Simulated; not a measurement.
# Point defects in NaBr

Consider a 16-atom supercell of NaBr in the rock salt structure (space group Fm-3m, No. 225) at its relaxed geometry.

```
CELL_PARAMETERS angstrom
      0.00000     6.03598     6.03598
      6.03598     0.00000     6.03598
      6.03598     6.03598     0.00000
ATOMIC_POSITIONS crystal
  Br 0.00000 0.00000 0.00000
  Br 0.00000 0.00000 0.50000
  Br 0.00000 0.50000 0.00000
  Br 0.00000 0.50000 0.50000
  Br 0.50000 0.00000 0.00000
  Br 0.50000 0.00000 0.50000
  Br 0.50000 0.50000 0.00000
  Br 0.50000 0.50000 0.50000
  Na 0.25000 0.25000 0.25000
  Na 0.25000 0.25000 0.75000
  Na 0.25000 0.75000 0.25000
  Na 0.25000 0.75000 0.75000
  Na 0.75000 0.25000 0.25000
  Na 0.75000 0.25000 0.75000
  Na 0.75000 0.75000 0.25000
  Na 0.75000 0.75000 0.75000
```

One neutral defect a cell, atoms relaxed at fixed cell.

All numbers come from PBE (PAW; 420 eV plane waves; without spin-orbit coupling).

| variant | largest displacement of a host atom from its site in the perfect cell | pressure |
|---|---|---|
| perfect supercell | – | 0.0 GPa |
| Na vacancy | (withheld) | -0.1 GPa |
| Br interstitial (started 2.36 Å from the nearest host atom), symmetric start | 0.67 Å | 3.2 GPa |
| H on a Na site, symmetric start | 0.14 Å | -1.0 GPa |
| Au on a Br site, symmetric start | 0.03 Å | 0.1 GPa |
| Br vacancy, symmetric start | 0.00 Å | 0.0 GPa |

Q: Complete the table.

A: 
- Na vacancy, largest displacement of a host atom from its site in the perfect cell: 0.05 Å

The magnetic state is the one reached from the starting moments; the real material's order can differ, and small cells can't hold many antiferromagnetic ones. In so small a cell the defect repeats every few ångströms: this is an ordered compound, not a dilute defect. The mesh was chosen for an insulator and is coarse for the gapless case. Defects with a symmetric start kept the site's symmetry and may sit on a saddle; the others started slightly shaken. Starting moments died away, wholly or in part, for H on a Na site and Au on a Br site; another magnetic solution may exist.
